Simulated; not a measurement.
Base system: ZnF₂ in the rutile structure (space group P4_2/mnm, No. 136; a = 4.7173 Å, c = 3.1285 Å). Axes: x, y, z lie along a, b, c of the conventional cell.

The values are results of PBEsol, no spin-orbit coupling, not measurements.

One thing is altered: the cell is scaled by 1.0180 in all directions; the atoms relax in the strained cell.

Question: Predict the stress tensor and what it implies for the stiffness.

Answer: Stress of the strained cell less that of the base (GPa, compression positive):
```
  -4.82    0.00    0.00
   0.00   -4.82    0.00
   0.00    0.00   -6.19
```

Then B = −ΔP/(ΔV/V₀) with ΔV/V₀ = 0.0550 gives secant stiffness values (nonlinear terms included at this strain): B (at held cell shape, above the free-shape value) ≈ 96 GPa.

As a check, the harmonic strain energy −½ V₀ Δσ:ε is 10 meV/atom; the computed energy rise is 11 meV/atom.

No phonon test of stability was made.
